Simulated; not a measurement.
Structure of amorphous silicon (Si120) (periodic cell):

```yaml
crystal:
  lattice:
    - [13.93833, 0.08743, 0.07290]
    - [0.08743, 14.00581, -0.42597]
    - [0.07290, -0.42597, 13.03852]
  atoms:
    - { symbol: Si, position: [0.44123, 0.53065, 0.31613] }
    - { symbol: Si, position: [0.87168, 0.18815, 0.65038] }
    - { symbol: Si, position: [0.44803, 0.82583, 0.78573] }
    - { symbol: Si, position: [0.43264, 0.87798, 0.10230] }
    - { symbol: Si, position: [0.73174, 0.26132, 0.58203] }
    - { symbol: Si, position: [0.09462, 0.27068, 0.08990] }
    - { symbol: Si, position: [0.99650, 0.92249, 0.40548] }
    - { symbol: Si, position: [0.17524, 0.23888, 0.38968] }
    - { symbol: Si, position: [0.00477, 0.79103, 0.61185] }
    - { symbol: Si, position: [0.69309, 0.40218, 0.77923] }
    - { symbol: Si, position: [0.42595, 0.03874, 0.22371] }
    - { symbol: Si, position: [0.17079, 0.74754, 0.01725] }
    - { symbol: Si, position: [0.33505, 0.28888, 0.22425] }
    - { symbol: Si, position: [0.57797, 0.28380, 0.02050] }
    - { symbol: Si, position: [0.21174, 0.66242, 0.15458] }
    - { symbol: Si, position: [0.19129, 0.39409, 0.01099] }
    - { symbol: Si, position: [0.79864, 0.32455, 0.21782] }
    - { symbol: Si, position: [0.01655, 0.04374, 0.28872] }
    - { symbol: Si, position: [0.28673, 0.73466, 0.87568] }
    - { symbol: Si, position: [0.47230, 0.70457, 0.53231] }
    - { symbol: Si, position: [0.31962, 0.30276, 0.92229] }
    - { symbol: Si, position: [0.07962, 0.38283, 0.35761] }
    - { symbol: Si, position: [0.76139, 0.07077, 0.13048] }
    - { symbol: Si, position: [0.93144, 0.96644, 0.83108] }
    - { symbol: Si, position: [0.28948, 0.52137, 0.08087] }
    - { symbol: Si, position: [0.43363, 0.98966, 0.82243] }
    - { symbol: Si, position: [0.68326, 0.95243, 0.01211] }
    - { symbol: Si, position: [0.80393, 0.73817, 0.77503] }
    - { symbol: Si, position: [0.65462, 0.64835, 0.79064] }
    - { symbol: Si, position: [0.11419, 0.89234, 0.53009] }
    - { symbol: Si, position: [0.27443, 0.88613, 0.31632] }
    - { symbol: Si, position: [0.19360, 0.98112, 0.95021] }
    - { symbol: Si, position: [0.75431, 0.51769, 0.51304] }
    - { symbol: Si, position: [0.17832, 0.51630, 0.34977] }
    - { symbol: Si, position: [0.44506, 0.50922, 0.98381] }
    - { symbol: Si, position: [0.00211, 0.64938, 0.49790] }
    - { symbol: Si, position: [0.00921, 0.19186, 0.38124] }
    - { symbol: Si, position: [0.41540, 0.26762, 0.06665] }
    - { symbol: Si, position: [0.81210, 0.32480, 0.97147] }
    - { symbol: Si, position: [0.86388, 0.02569, 0.67750] }
    - { symbol: Si, position: [0.56169, 0.05040, 0.93115] }
    - { symbol: Si, position: [0.44340, 0.76980, 0.94675] }
    - { symbol: Si, position: [0.48776, 0.04733, 0.47758] }
    - { symbol: Si, position: [0.60624, 0.85416, 0.13359] }
    - { symbol: Si, position: [0.63744, 0.40632, 0.46446] }
    - { symbol: Si, position: [0.05724, 0.41489, 0.90285] }
    - { symbol: Si, position: [0.86628, 0.93281, 0.51763] }
    - { symbol: Si, position: [0.65686, 0.14289, 0.81516] }
    - { symbol: Si, position: [0.78247, 0.25538, 0.80066] }
    - { symbol: Si, position: [0.20694, 0.78184, 0.43172] }
    - { symbol: Si, position: [0.41659, 0.54644, 0.49687] }
    - { symbol: Si, position: [0.88351, 0.76790, 0.00438] }
    - { symbol: Si, position: [0.34123, 0.76722, 0.19410] }
    - { symbol: Si, position: [0.25178, 0.50453, 0.51030] }
    - { symbol: Si, position: [0.43054, 0.15790, 0.60423] }
    - { symbol: Si, position: [0.53034, 0.78318, 0.38142] }
    - { symbol: Si, position: [0.22943, 0.19763, 0.81016] }
    - { symbol: Si, position: [0.35733, 0.98093, 0.98473] }
    - { symbol: Si, position: [0.41257, 0.90832, 0.41631] }
    - { symbol: Si, position: [0.97854, 0.29691, 0.23988] }
    - { symbol: Si, position: [0.55741, 0.73588, 0.68325] }
    - { symbol: Si, position: [0.65924, 0.85534, 0.63634] }
    - { symbol: Si, position: [0.74940, 0.52890, 0.69381] }
    - { symbol: Si, position: [0.82568, 0.60333, 0.01668] }
    - { symbol: Si, position: [0.18843, 0.60534, 0.64650] }
    - { symbol: Si, position: [0.81564, 0.78295, 0.59470] }
    - { symbol: Si, position: [0.72737, 0.47627, 0.94263] }
    - { symbol: Si, position: [0.40969, 0.29001, 0.50138] }
    - { symbol: Si, position: [0.80772, 0.87414, 0.89878] }
    - { symbol: Si, position: [0.47245, 0.27176, 0.32897] }
    - { symbol: Si, position: [0.97200, 0.27710, 0.96216] }
    - { symbol: Si, position: [0.52815, 0.38382, 0.74244] }
    - { symbol: Si, position: [0.59396, 0.44666, 0.04543] }
    - { symbol: Si, position: [0.27810, 0.13744, 0.26662] }
    - { symbol: Si, position: [0.00742, 0.38858, 0.52722] }
    - { symbol: Si, position: [0.72801, 0.22654, 0.08318] }
    - { symbol: Si, position: [0.56732, 0.22191, 0.68800] }
    - { symbol: Si, position: [0.68787, 0.45545, 0.19871] }
    - { symbol: Si, position: [0.27451, 0.57042, 0.79984] }
    - { symbol: Si, position: [0.67637, 0.84200, 0.30881] }
    - { symbol: Si, position: [0.47812, 0.67797, 0.24462] }
    - { symbol: Si, position: [0.02066, 0.22528, 0.56557] }
    - { symbol: Si, position: [0.54179, 0.11661, 0.32695] }
    - { symbol: Si, position: [0.80762, 0.72526, 0.30387] }
    - { symbol: Si, position: [0.24768, 0.33348, 0.70884] }
    - { symbol: Si, position: [0.96567, 0.86579, 0.13050] }
    - { symbol: Si, position: [0.74543, 0.61164, 0.17801] }
    - { symbol: Si, position: [0.74866, 0.26808, 0.38759] }
    - { symbol: Si, position: [0.44434, 0.10553, 0.06047] }
    - { symbol: Si, position: [0.69899, 0.01001, 0.70452] }
    - { symbol: Si, position: [0.19817, 0.86835, 0.80267] }
    - { symbol: Si, position: [0.71248, 0.10635, 0.31067] }
    - { symbol: Si, position: [0.24872, 0.33386, 0.52719] }
    - { symbol: Si, position: [0.83129, 0.65715, 0.46382] }
    - { symbol: Si, position: [0.54727, 0.63866, 0.94524] }
    - { symbol: Si, position: [0.73569, 0.97349, 0.41133] }
    - { symbol: Si, position: [0.13620, 0.13997, 0.95264] }
    - { symbol: Si, position: [0.38048, 0.43021, 0.82753] }
    - { symbol: Si, position: [0.34114, 0.81368, 0.54254] }
    - { symbol: Si, position: [0.10979, 0.67175, 0.33606] }
    - { symbol: Si, position: [0.49411, 0.21985, 0.86855] }
    - { symbol: Si, position: [0.84274, 0.37167, 0.50826] }
    - { symbol: Si, position: [0.50216, 0.41787, 0.57053] }
    - { symbol: Si, position: [0.97237, 0.78447, 0.28728] }
    - { symbol: Si, position: [0.32804, 0.07714, 0.71665] }
    - { symbol: Si, position: [0.17707, 0.99985, 0.23148] }
    - { symbol: Si, position: [0.96571, 0.55793, 0.92055] }
    - { symbol: Si, position: [0.30492, 0.45743, 0.24236] }
    - { symbol: Si, position: [0.60274, 0.68481, 0.11357] }
    - { symbol: Si, position: [0.24847, 0.93198, 0.64648] }
    - { symbol: Si, position: [0.12799, 0.90114, 0.08453] }
    - { symbol: Si, position: [0.62624, 0.98773, 0.54431] }
    - { symbol: Si, position: [0.97339, 0.09715, 0.95445] }
    - { symbol: Si, position: [0.56322, 0.41515, 0.30887] }
    - { symbol: Si, position: [0.02881, 0.71565, 0.92105] }
    - { symbol: Si, position: [0.14489, 0.46367, 0.76089] }
    - { symbol: Si, position: [0.03506, 0.82453, 0.78852] }
    - { symbol: Si, position: [0.02421, 0.53763, 0.63167] }
    - { symbol: Si, position: [0.92822, 0.03386, 0.12761] }
    - { symbol: Si, position: [0.89832, 0.58704, 0.75700] }
```

These are PBE, scalar-relativistic without spin-orbit coupling (plane waves to 420 eV, PAW) values and carry that method's errors. Neutral PBE cell, relaxed at the zone centre alone; sampling for pressure and energy: a 2×2×2 Γ-centred mesh; Fermi-Dirac width 0.05 eV; no spin polarisation.

Preparation: random packing, a CHGNet melt and quench, and a DFT relaxation. The hot cell started wider than the set density and was brought back towards it in steps. It is the lowest in DFT energy of 4 quenches. It is a model cell: composition and starting density were chosen by hand, and all elements were melted together. No dispersion term was used. A short ab initio anneal came between quench and relaxation. Its density started from a set value of 2.20 and ended at 2.20 g/cm³. The simulated quench (nominally 230 K/ps over its main leg) is rapid and tends to freeze in more defects than a deposited or slowly cooled glass has. One small periodic cell is one sample of the glass; other quenches scatter about these values. The volume was held where the preparation left it and the shape relaxed.

Give the pressure, the energy against reference phases and the spacing of the highest filled and lowest empty levels.


```json
{
 "Pressure on a 2×2×2 Γ-centred mesh": "-1.16 GPa",
 "Largest force and stress component on that mesh (the relaxation ran on the zone centre alone)": "0.28 eV/Å and 1.3 GPa",
 "Energy relative to silicon (lowest mix at this level among the phases computed, not always the ambient ones)": "0.307 eV/atom",
 "Gap on a 2×2×2 Γ-centred mesh (PBE)": "within the smearing (under twice its width)"
}
```

At PBE and the zone centre, how localised are the states just below and above the Fermi level (participation number: the atoms over which a state spreads)?

The highest filled state is spread over 50.5 atoms' worth, largest on Si82, with weights by element (charge in smoothed Voronoi cells) Si 1.00. The lowest empty state is spread over 64.6 atoms' worth, largest on Si9, with weights by element (charge in smoothed Voronoi cells) Si 1.00.

At the zone centre these two levels lie 0.29 eV apart; on the 2×2×2 mesh the spacing shrinks to about 0.03 eV, less than the smearing width, so the levels next to the Fermi energy are partly filled. So small a spacing in one fast-quenched cell at PBE doesn't show the material to be a metal.

Bonds are counted up to Si-Si 2.72 Å.

A PBE run at the zone centre alone, started with 1 μB on atoms that lack a bond or may hold spare charge, lost its moments; other starts weren't tried.
